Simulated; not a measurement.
**Effect of S → W on HgS**

Base system: HgS (space group P3_221, No. 154; a = 4.140 Å, c = 9.409 Å; made of chains).

Perturbation: every S is replaced by W; the structure is relaxed again.

All numbers come from PBEsol, no spin-orbit coupling, earlier PAW set. Γ-centred 14×14×14 mesh, Fermi–Dirac width 0.05 eV, for the changed cell.

| quantity | base | changed | shift |
|---|---|---|---|
| volume per atom | 23.28 Å³ | 17.12 Å³ | -6.16 Å³ |
| density | 8.30 g/cm³ | 18.65 g/cm³ | +10.35 g/cm³ |
| band gap | 1.23 eV | zero | – |

Cost of the whole job for the changed cell (relaxation, final SCF and bands): roughly 5 core-minutes.

Spin-orbit coupling, missing from the scalar runs, can matter with Hg. Stability against distortions was not tested. As relaxed here, HgW is a hypothetical phase, not in the database extracts checked. The final runs are not spin-polarised. On relaxing, HgW left the chain structure of HgS and ended in the cubic CsCl type (Pm-3m), so the shifts compare two structure types. No dispersion term is included in the PBEsol runs.
